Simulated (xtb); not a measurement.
xtb 6.7.1, GFN2-xTB: Cu(bpy)2, charge +1, multiplicity 1, 41 atoms. The geometry is a generated start, not checked to be a minimum at this level.

```
Item                       Value
-----------------  -------------
run flags                 --grad
method                  GFN2-xTB
--acc                1 (default)
--etemp (K)        300 (default)
basis functions              122
valence electrons            126
```

Charge 1 and multiplicity 1 are set for this test and not shown to be the ground state.

One run each on 1 thread. Values of broydamp tried: 0.02, 0.05, 0.1, 0.2, 0.4 (default), 0.6, 0.8, 1.

### Question
Which value of broydamp needs the fewest SCC iterations, and what happens away from it?

### Answer
Fewest SCC iterations, within one of each other: 0.4 (default) with 14, 0.6 with 14, 0.8 with 13. The count rises to 21 at 0.02. All converge to one solution.

| broydamp | SCC iterations | end |
|---|---|---|
| 0.02 | 21 | same solution |
| 0.05 | 20 | same solution |
| 0.1 | 18 | same solution |
| 0.2 | 15 | same solution |
| 0.4 (default) | 14 | same solution |
| 0.6 | 14 | same solution |
| 0.8 | 13 | same solution |
| 1 | 16 | same solution |
